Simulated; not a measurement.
```
CELL_PARAMETERS angstrom
      9.27559     0.00000    -0.76387
      0.00000     4.25054     0.00000
      0.42270     0.00000     5.13557
ATOMIC_POSITIONS crystal
  Ti 0.12502 0.49996 0.68435
  Si 0.62500 0.49998 0.65330
  Si 0.38439 0.49351 0.34765
  Si 0.86563 0.50656 0.34772
  Si 0.38439 0.00649 0.84765
  Si 0.86563 0.99344 0.84772
  Ti 0.12502 0.00004 0.18435
  Si 0.62500 0.00002 0.15330
  O  0.02461 0.20838 0.87766
  O  0.54399 0.22858 0.87946
  O  0.46472 0.77989 0.11961
  O  0.94826 0.74930 0.10677
  O  0.46472 0.72011 0.61961
  O  0.94826 0.75070 0.60677
  O  0.02461 0.29162 0.37766
  O  0.54399 0.27142 0.37946
  O  0.22539 0.79163 0.87764
  O  0.70600 0.77141 0.87948
  O  0.30174 0.25072 0.10672
  O  0.78528 0.22013 0.11965
  O  0.30174 0.24928 0.60672
  O  0.78528 0.27987 0.61965
  O  0.22539 0.70837 0.37764
  O  0.70600 0.72859 0.37948
```

These are PBE (plane waves to 420 eV, PAW) values and carry that method's errors. Scalar-relativistic, without spin–orbit coupling; the runs are not spin-polarised; PBE gaps are too small against experiment. Its k-point mesh 2×4×4, Fermi–Dirac width 0.01 eV.

**Question.** Give the composition and order of this alloy cell, and its volume, bond lengths and gap.

**Answer.** A 24-atom cell of (Ti,Si)O2 started in the monoclinic (baddeleyite) structure, site fractions Ti 0.250, Si 0.750, short-range order +0.05 among the nearest mixed sites of the first mixed sublattice in the starting structure, before relaxation changed the neighbours (0 is random, a negative value favours unlike neighbours), space group Pnc2 at the end, an ordered arrangement that its symmetry holds, its cell sheared by up to 10° against the end member's.
- volume per atom = 8.49 Å³
- O–Si bonds (within 1.22 times the sum of covalent radii) = 1.813 Å on average, from 1.746 to 1.872 (36)
- O–Ti bonds (within 1.22 times the sum of covalent radii) = 1.961 Å on average, from 1.844 to 2.038 (12)
- check of the structure type = not passed: over a tenth of the atoms count other neighbours than the ideal type within 1.2 times their shortest bond (scaled by covalent radii), so no mixing enthalpy is given
- PBE gap over the mesh and listed points off it = 2.39 eV
